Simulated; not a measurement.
**Band offsets of partners grown on CdS (110), zinc blende or diamond type**

Each partner is strained to CdS; offsets are the partner's edge less that of CdS.

Plane-wave PAW runs of the program at 420 eV without spin–orbit coupling: superlattices relaxed at PBE give the line-up of the potential, and HSE06 the edges of the strained bulks, on coarser meshes and at the points of PBE's edges. Conduction edges are the lowest valleys, and lattices are PBE's, which mostly lie over measured ones. Materials are held in the type named, stable or not, and perovskites are cubic and untilted by symmetry.

The rows are some of the partners computed. Left out are junctions whose potential tilts, (001) pairs without a common atom, and valence offsets over 3.5 eV, where the line-up is doubtful.

Partners: BeTe, CdSe, MgSe, ZnSe.

Task: Which of them are barriers for both electrons and holes in CdS, and what are the offsets?

Result: MgSe.

| partner | valence offset (eV) | conduction offset (eV) | alignment |
|---|---|---|---|
| BeTe | +1.31 | +1.81 | staggered or broken |
| CdSe | +0.66 | -0.09 | straddling |
| MgSe | -0.26 | +1.20 | straddling |
| ZnSe | +0.52 | +0.32 | staggered or broken |
